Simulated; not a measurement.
# Competing hops of Sc-vacancy pair in wurtzite AlN, charge state -3

Consider Sc-vacancy pair (Sc on one host Al site, one Al site vacant) in wurtzite AlN, charge state -3. The numbers are results of PBE, PAW (plane waves to 420 eV), not measurements.

72-site cell at the relaxed PBE lattice, the Γ point alone, smearing 0.01 eV, spin-restricted, no finite-size correction. No zero-point or tunnelling terms. The charge state is imposed; whether it is stable for some Fermi level was not computed. Forms of the defect that were not tried may lie lower.

Barriers: single points on a 2×2×2 k-point mesh shifted by half a step along c at the bands' geometries (they differ from the bands' own by up to 0.16 eV, and are uncertain by about as much).

| Route | Start site over the lowest site run (eV) | Hop (Å) | Forward barrier (eV) | Backward barrier (eV) | Neighbours at the start | Neighbours at the saddle | Saddle order | Forward, on the band's own sampling (eV) |
|---|---|---|---|---|---|---|---|---|
| Sc and the vacancy change places (Sc-vacancy distance between ideal sites 3.09 Å throughout) | 0.27 | 2.83 | 1.30 | 1.23 | N at 1.98, N at 2.07, 2 N at 2.08 Å | N at 1.95, N at 2.11, 2 N at 2.52 Å | not checked, on a symmetry element | 1.41 |
| a nearby Al atom hops onto the vacant site (Sc-vacancy distance between ideal sites 3.09 → 4.40 Å) | 0.27 | 3.04 | 2.30 | 2.09 | N at 1.80, N at 1.90, N at 1.92, N at 1.94 Å | N at 1.77, N at 2.09, N at 2.23, N at 2.24, N at 2.26 Å | not checked | 2.46 |

Paths come from CI-NEB runs. Of the routes that converged and passed our checks, the lowest saddle point lies 1.57 eV above the lowest of the sites run (Sc and the vacancy change places (Sc-vacancy distance between ideal sites 3.09 Å throughout)); other sites, such as split forms, and other routes may lie lower. A band can be held on a symmetry element, so unchecked saddle points there may be too high. A further band (a nearby Al atom hops onto the vacant site (Sc-vacancy distance between ideal sites 3.09 → 5.02 Å), 3.03 Å) gave 1.96 eV forward on its own sampling, 2.25 eV above the lowest site run, but a shoulder points to a second hump between its images, so it is not taken as a result.
